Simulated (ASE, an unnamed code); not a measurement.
One thermal frame of TiCo (CsCl type), cell Ti27Co27, begun in the crystal structure [in the CHGNet run: it stayed crystalline; mean temperature 295 K (target 300 K); density 6.59 g/cm³], 300 K, computed in the unnamed code (plane waves, PAW) at several levels on the same positions and k-sampling (one point, (1/4, 1/4, 1/4)); no spin polarisation or spin-orbit coupling.

The frame comes from MD with CHGNet (ASE). The base level is PBE (cutoff 420 eV), whose static pressure on this k-sampling is -0.7 GPa. On the run's last frame a denser k-mesh moved the forces by 0.045 eV/Å rms, the static pressure by 0.04 GPa and the free energy by -4 meV/atom, which is about how far such values are converged. CHGNet's forces on these frames are only 0.53 times the DFT ones, so the atoms are displaced more than DFT's own dynamics would at this temperature. That check is the base level's. Differences between levels on one k-sampling err less than the absolute values. Cutoffs of the other levels: 500 eV for r2SCAN, the files' default (420 eV for most) otherwise. Volume per atom 13.46 Å³.

```
level   static pressure less the base's (GPa)  rms force change from the base (eV/Å)                             cost
------  -------------------------------------  -------------------------------------  -------------------------------
PBE                                         0                                      0                           (base)
r2SCAN                                    [?]                                   0.05  around 2.6 core-minutes (rough)
```

### Question
Fill in the missing entries.

### Answer

- r2SCAN, static pressure less the base's (GPa): -4.0

The unnamed code is a first-principles code.
